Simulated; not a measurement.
Start of a relaxation of (GaSb)5/(InAs)1 zinc blende (001) superlattice on GaSb:

```yaml
crystal:
  lattice:
    - [4.39963, 0.00000, 0.00000]
    - [0.00000, 4.39963, 0.00000]
    - [0.00000, 0.00000, 18.57787]
  atoms:
    - { symbol: Ga, position: [0.00000, 0.00000, 0.00000] }
    - { symbol: Sb, position: [0.50000, 0.00000, 0.08345] }
    - { symbol: Ga, position: [0.50000, 0.50000, 0.16689] }
    - { symbol: Sb, position: [0.00000, 0.50000, 0.25034] }
    - { symbol: Ga, position: [0.00000, 0.00000, 0.33379] }
    - { symbol: Sb, position: [0.50000, 0.00000, 0.41724] }
    - { symbol: Ga, position: [0.50000, 0.50000, 0.50068] }
    - { symbol: Sb, position: [0.00000, 0.50000, 0.58413] }
    - { symbol: Ga, position: [0.00000, 0.00000, 0.66758] }
    - { symbol: Sb, position: [0.50000, 0.00000, 0.75103] }
    - { symbol: In, position: [0.50000, 0.50000, 0.83413] }
    - { symbol: As, position: [0.00000, 0.50000, 0.91689] }
```

These are PBE (plane waves to 420 eV, PAW) values and carry that method's errors. Spin–orbit coupling is left out. Its k-point mesh 7×7×2, Fermi–Dirac width 0.01 eV.

Held fixed: cell quantities a, b, angles; free forces relaxed under 0.02 eV/Å.

**Question.** What does it relax into, and how much energy is released?

**Answer.** The energy falls by 0.232 eV, and the end has space group Pmm2, which the start had and the run cannot lower.

```yaml
crystal:
  lattice:
    - [4.39963, 0.00000, 0.00000]
    - [0.00000, 4.39963, 0.00000]
    - [0.00000, 0.00000, 18.59719]
  atoms:
    - { symbol: Ga, position: [0.00000, 0.00000, 0.99891] }
    - { symbol: Sb, position: [0.50000, 0.00000, 0.08201] }
    - { symbol: Ga, position: [0.50000, 0.50000, 0.16518] }
    - { symbol: Sb, position: [0.00000, 0.50000, 0.24852] }
    - { symbol: Ga, position: [0.00000, 0.00000, 0.33191] }
    - { symbol: Sb, position: [0.50000, 0.00000, 0.41517] }
    - { symbol: Ga, position: [0.50000, 0.50000, 0.49866] }
    - { symbol: Sb, position: [0.00000, 0.50000, 0.58188] }
    - { symbol: Ga, position: [0.00000, 0.00000, 0.66550] }
    - { symbol: Sb, position: [0.50000, 0.00000, 0.74802] }
    - { symbol: In, position: [0.50000, 0.50000, 0.84352] }
    - { symbol: As, position: [0.00000, 0.50000, 0.92687] }
```
